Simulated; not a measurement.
The parent structure is PbTiO3 (space group P4mm, No. 99; a = 3.859 Å, c = 4.269 Å).

Calculations: PBEsol, no SOC, earlier PAW set.

For the base:

| Property | Result |
|---|---|
| c/a ratio | 1.106 |
| Volume per atom | 12.71 Å³ |

The change: every O is replaced by Se, then cell and atoms are relaxed.

Question: What does the calculation give for the c/a ratio after the change?

Answer: The c/a ratio grows by 0.050, from 1.106 to 1.156.

Question: Estimate the effect on the volume per atom.

Answer: The volume per atom grows by 13.831 Å³ to 26.55 Å³.

Whether these cells are dynamically stable was not tested. As relaxed here, TiPbSe3 is a hypothetical phase, not in the database extracts checked. All final runs are without spin polarisation.
